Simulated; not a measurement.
Subject: the formation energy of SnSe (rock salt, Fm-3m) from the elements. Reaction: Se (P3₁21) + Sn (white tin) → SnSe (rock salt). The sign is products less reactants. The value is per atom of the solid.

SnSe (rock salt, Fm-3m), 2 atoms in the cell; this is a structure built by hand that this text hasn't matched to a measured one, k-point mesh 10×10×10 on the run's own vectors.
```
CELL_PARAMETERS angstrom
      0.00000     2.98863     2.98863
      2.98863     0.00000     2.98863
      2.98863     2.98863     0.00000
ATOMIC_POSITIONS crystal
  Se 0.00000 0.00000 0.00000
  Sn 0.50000 0.50000 0.50000
```

Se (P3₁21), 3 atoms in the cell, k-point mesh 12×12×8 on the run's own vectors. Conventional cell: a = 4.066 Å, b = 4.066 Å, c = 5.131 Å, α = 90.00°, β = 90.00°, γ = 120.00°.

Sn (white tin, I4₁/amd), 2 atoms in the cell, k-point mesh 22×22×22 on the run's own vectors. Conventional cell: a = 5.8626 Å, b = 5.8626 Å, c = 3.1683 Å, α = 90.00°, β = 90.00°, γ = 90.00°.

All numbers come from an electronic-structure code, plane waves with PAW, the program's default PAW set, cutoff 500 eV. The structures are at rest with PBE+D3(BJ); other levels are single points on them. Neutral cells; Fermi-Dirac smearing of at most 0.10 eV in the solids, energies taken to zero width. The lattices are those relaxed with PBE+D3(BJ), so at other levels the solids can be strained. A dispersion term (D3(BJ), or D4 for r2SCAN) was computed beside these levels and is taken off wherever the name lacks it. No zero-point or thermal terms. The runs are scalar-relativistic, without spin-orbit coupling.

What is the computed value (r2SCAN)?

-0.49 eV/atom, for Se (P3₁21) + Sn (white tin) → SnSe (rock salt).
